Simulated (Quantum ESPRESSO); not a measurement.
```xyz
4
Lattice="4.3256 0.0000 0.0000 0.0000 4.3256 0.0000 0.0000 0.0000 16.4884" Properties=species:S:1:pos:R:3 pbc="T T T"
Cs    -0.0249     0.0659     7.1924
Cs     0.0195    -0.0141    11.5022
Br     2.2052     2.1032     5.0086
Br     2.1259     2.1706     9.2736
```

Computed with PBE, PseudoDojo standard norm-conserving (PBE) pseudopotentials (plane waves; Quantum ESPRESSO).

The set-up and first iterations of a Quantum ESPRESSO log for a (100) slab of CsBr (cut from a parent of space group no. 221; 4 atoms in the cell):

```
     G-vector sticks info
     --------------------
     sticks:   dense  smooth     PW     G-vecs:    dense   smooth      PW
     Sum        1069    1069    293                99433    99433   14879

     bravais-lattice index     =            0
     lattice parameter (alat)  =       8.1742  a.u.
     unit-cell volume          =    2081.9574 (a.u.)^3
     number of atoms/cell      =            4
     number of atomic types    =            2
     number of electrons       =        32.00
     number of Kohn-Sham states=           20
     kinetic-energy cutoff     =      50.0000  Ry
     charge density cutoff     =     200.0000  Ry
     scf convergence threshold =      1.0E-08
     mixing beta               =       0.3000
     number of iterations used =            8  local-TF  mixing
     Exchange-correlation= PBE
                           (   1   4   3   4   0   0   0)

     crystal axes: (cart. coord. in units of alat)
   [... lines left out ...]
     Using radial grid of 2414 points,  8 beta functions with:

     ./Br.upf
     Pseudo is Norm-conserving + core correction, Zval =  7.0
     Using radial grid of 1098 points,  6 beta functions with:

     atomic species   valence    mass     pseudopotential
     Cs                9.00   132.90550     Cs( 1.00)
     Br                7.00    79.90400     Br( 1.00)

     No symmetry found

   Cartesian axes

     site n.     atom                  positions (alat units)
         1        Cs     tau(   1) = (  -0.0057620   0.0152300   1.6627493  )
         2        Cs     tau(   2) = (   0.0045080  -0.0032670   2.6590853  )
         3        Br     tau(   3) = (   0.5097910   0.4862260   1.1578877  )
         4        Br     tau(   4) = (   0.4914630   0.5018110   2.1438785  )

     number of k points=    13  Methfessel-Paxton smearing, width (Ry)=  0.0022
                       cart. coord. in units 2pi/alat
        k(    1) = (   0.0000000   0.0000000   0.0000000), wk =   0.0800000
        k(    2) = (   0.0000000   0.2000000   0.0000000), wk =   0.1600000
        k(    3) = (   0.0000000   0.4000000   0.0000000), wk =   0.1600000
   [... 10 lines left out ...]

     Dense  grid:    99433 G-vectors     FFT dimensions: (  40,  40, 144)

     Initial potential from superposition of free atoms

     starting charge      31.9237, renormalised to      32.0000

     negative rho (up, down):  3.909E-05 0.000E+00
     Self-consistent Calculation

     iteration #  1     ecut=    50.00 Ry     beta= 0.30

     total energy              =    -156.93789922 Ry
     estimated scf accuracy    <       0.41522797 Ry

     iteration #  2     ecut=    50.00 Ry     beta= 0.30

     negative rho (up, down):  2.558E-04 0.000E+00

     total energy              =    -156.82773546 Ry
     estimated scf accuracy    <       0.35680001 Ry

     iteration #  3     ecut=    50.00 Ry     beta= 0.30

     negative rho (up, down):  2.161E-03 0.000E+00

     total energy              =    -156.84415866 Ry
     estimated scf accuracy    <       0.16790756 Ry
```

**Question.** How does the run end?

**Answer.** The run converged in 31 iterations. Its thresholds were met; that alone does not show that basis and mesh suffice. It ends on: free energy E − TS -2133.5119 eV; Fermi level (on the code's own zero) 0.77 eV; pressure averaged over the cell with its vacuum -0.02 GPa; largest force (vector length) 1.041 eV/Å. The log goes on:

```
   [... 26 blocks of this kind left out ...]

     iteration # 30     ecut=    50.00 Ry     beta= 0.30

     total energy              =    -156.81023033 Ry
     estimated scf accuracy    <       0.00000024 Ry

     iteration # 31     ecut=    50.00 Ry     beta= 0.30
     End of self-consistent calculation

     the Fermi energy is     0.7745 ev

!    total energy              =    -156.81023034 Ry
     estimated scf accuracy    <          3.8E-10 Ry
     smearing contrib. (-TS)   =      -0.00015629 Ry
     internal energy E=F+TS    =    -156.81007405 Ry

     convergence has been achieved in  31 iterations

     Forces acting on atoms (cartesian axes, Ry/au):

     atom    1 type  1   force =     0.00036739   -0.00246925   -0.04040872
     atom    2 type  1   force =    -0.00044775    0.00009542   -0.01948882
     atom    3 type  2   force =    -0.00076929    0.00131206    0.02102202
     atom    4 type  2   force =     0.00084964    0.00106177    0.03887552

     Total force =     0.063060     Total SCF correction =     0.000043

          total   stress  (Ry/bohr**3)                   (kbar)     P=       -0.24
   0.00003251  -0.00000054   0.00000137            4.78       -0.08        0.20
  -0.00000054   0.00003208  -0.00000022           -0.08        4.72       -0.03
   0.00000137  -0.00000022  -0.00006947            0.20       -0.03      -10.22

   JOB DONE.
```

For comparison: a first run was changed to give this one (degauss: 0.0147 Ry → 0.002205 Ry; K_POINTS: automatic 6 6 1 0 0 0 → automatic 5 5 1 0 0 0), and from it to this one the free energy goes up by 3.7 meV/atom and the largest force moves little (1.033 to 1.041 eV/Å).

The starting cell comes from a database of computed structures (which also holds hypothetical and non-ambient phases and stackings), without a prior relaxation at this level. The slab is cut from that crystal, and its faces are unrelaxed. Its atoms were displaced at random. Spin polarisation is off, though cut faces can carry moments; the slab shows no gap. The two faces of this cut differ, and no dipole correction was used. Forces in this geometry exceed 1 eV/Å.

The run was DFT, PBE, plane waves, PseudoDojo standard norm-conserving (PBE) pseudopotentials. Main settings of its input:

```
setting                         value
-----------  ------------------------
ecutwfc                         50 Ry
occupations                  smearing
smearing                           mp
degauss                   0.002205 Ry
mixing_mode                  local-TF
potentials   {Cs: Cs.upf, Br: Br.upf}
K_POINTS        automatic 5 5 1 0 0 0
conv_thr                     1e-08 Ry
mixing_beta                       0.3
```
